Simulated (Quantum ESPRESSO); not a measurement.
Quantum ESPRESSO run on LiH (Fm-3m, 2 atoms in the cell): self-consistent single point

Level of theory: PBEsol, SSSP 1.1.2 efficiency (PBE) pseudopotentials (plane waves; Quantum ESPRESSO).

Input:

```fortran
&control
 calculation = 'scf'
 prefix = 'pwscf'
 outdir = './tmp'
 pseudo_dir = './'
 tprnfor = .true.
 tstress = .true.
/
&system
 ibrav = 2
 celldm(1) = 7.6673974548
 nat = 2
 ntyp = 2
 ecutwfc = 55
 ecutrho = 440
 occupations = 'fixed'
 nbnd = 6
 input_dft = 'pbesol'
/
&electrons
 conv_thr = 1.0d-10
 mixing_beta = 0.3
/
ATOMIC_SPECIES
Li     6.9400  li_pbe_v1.4.uspp.F.UPF
H      1.0080  H.pbe-rrkjus_psl.1.0.0.UPF
ATOMIC_POSITIONS angstrom
Li    0.0000000000    0.0000000000    0.0000000000
H    -2.0287060000    2.0287060000    2.0287060000
K_POINTS automatic
14 14 14  1 1 1
```

The program printed (abridged):

```
     G-vector sticks info
     --------------------
     sticks:   dense  smooth     PW     G-vecs:    dense   smooth      PW
     Sum         889     439    151                17477     6183    1243

     bravais-lattice index     =            2
     lattice parameter (alat)  =       7.6674  a.u.
     unit-cell volume          =     112.6896 (a.u.)^3
     number of atoms/cell      =            2
     number of atomic types    =            2
     number of electrons       =         4.00
     number of Kohn-Sham states=            6
     kinetic-energy cutoff     =      55.0000  Ry
     charge density cutoff     =     440.0000  Ry
     scf convergence threshold =      1.0E-10
     mixing beta               =       0.3000
     number of iterations used =            8  plain     mixing
     Exchange-correlation= PBESOL
                           (   1   4  10   8   0   0   0)

     crystal axes: (cart. coord. in units of alat)
               a(1) = (  -0.500000   0.000000   0.500000 )
               a(2) = (   0.000000   0.500000   0.500000 )
               a(3) = (  -0.500000   0.500000   0.000000 )

     reciprocal axes: (cart. coord. in units 2 pi/alat)
               b(1) = ( -1.000000 -1.000000  1.000000 )
               b(2) = (  1.000000  1.000000  1.000000 )
               b(3) = ( -1.000000  1.000000 -1.000000 )

     ./li_pbe_v1.4.uspp.F.UPF
     Pseudo is Ultrasoft, Zval =  3.0
     Using radial grid of  751 points,  5 beta functions with:
     Q(r) pseudized with 10 coefficients,  rinner =    1.150   1.150   1.150

     ./H.pbe-rrkjus_psl.1.0.0.UPF
     Pseudo is Ultrasoft, Zval =  1.0
     Using radial grid of  929 points,  2 beta functions with:
     Q(r) pseudized with 0 coefficients

     atomic species   valence    mass     pseudopotential
     Li                3.00     6.94000     Li( 1.00)
     H                 1.00     1.00800     H ( 1.00)

     48 Sym. Ops., with inversion, found

   Cartesian axes

     site n.     atom                  positions (alat units)
         1        Li     tau(   1) = (   0.0000000   0.0000000   0.0000000  )
         2        H      tau(   2) = (  -0.5000000   0.5000000   0.5000000  )

     number of k points=   280

     Number of k-points >= 100: set verbosity='high' to print them.

     Dense  grid:    17477 G-vectors     FFT dimensions: (  40,  40,  40)

     Smooth grid:     6183 G-vectors     FFT dimensions: (  25,  25,  25)

     Initial potential from superposition of free atoms

     starting charge       3.5492, renormalised to       4.0000

     Self-consistent Calculation

     iteration #  1     ecut=    55.00 Ry     beta= 0.30
     Davidson diagonalization with overlap
     ethr =  1.00E-02,  avg # of iterations =  3.7

     total energy              =     -15.62169107 Ry
     estimated scf accuracy    <       0.14451559 Ry

     iteration #  2     ecut=    55.00 Ry     beta= 0.30
     Davidson diagonalization with overlap
     ethr =  3.61E-03,  avg # of iterations =  1.0

     total energy              =     -15.58432786 Ry
     estimated scf accuracy    <       0.05459568 Ry

     iteration #  3     ecut=    55.00 Ry     beta= 0.30
     Davidson diagonalization with overlap
     ethr =  1.36E-03,  avg # of iterations =  1.1

     total energy              =     -15.59023239 Ry
     estimated scf accuracy    <       0.00133199 Ry

   [... 5 blocks of this kind left out ...]

     iteration #  9     ecut=    55.00 Ry     beta= 0.30
     Davidson diagonalization with overlap
     ethr =  2.40E-11,  avg # of iterations =  2.0

     total energy              =     -15.59088717 Ry
     estimated scf accuracy    <          1.5E-10 Ry

     iteration # 10     ecut=    55.00 Ry     beta= 0.30
     Davidson diagonalization with overlap
     ethr =  3.79E-12,  avg # of iterations =  1.1

     End of self-consistent calculation

     Number of k-points >= 100: set verbosity='high' to print the bands.

     highest occupied, lowest unoccupied level (ev):     0.4213    3.4163

!    total energy              =     -15.59088717 Ry
     estimated scf accuracy    <          1.1E-11 Ry

     The total energy is the sum of the following terms:
     one-electron contribution =      -8.06715838 Ry
     hartree contribution      =       3.33348797 Ry
     xc contribution           =      -4.02477873 Ry
     ewald contribution        =      -6.83243804 Ry

     convergence has been achieved in  10 iterations

     Forces acting on atoms (cartesian axes, Ry/au):

     atom    1 type  1   force =    -0.00000000   -0.00000000   -0.00000000
     atom    2 type  2   force =    -0.00000000   -0.00000000   -0.00000000

     Total force =     0.000000     Total SCF correction =     0.000000

          total   stress  (Ry/bohr**3)                   (kbar)     P=      -19.15
  -0.00013019  -0.00000000  -0.00000000          -19.15       -0.00       -0.00
  -0.00000000  -0.00013019   0.00000000           -0.00      -19.15        0.00
  -0.00000000   0.00000000  -0.00013019           -0.00        0.00      -19.15

   JOB DONE.
```

The run converged in 10 iterations.

The starting cell comes from a database of computed structures (which also holds hypothetical and non-ambient phases and stackings), without a prior relaxation at this level. Its lattice was rescaled by a random factor within 2.5 % of one. The shifted mesh does not hold Γ, so a gap read on it misses any band edge there.
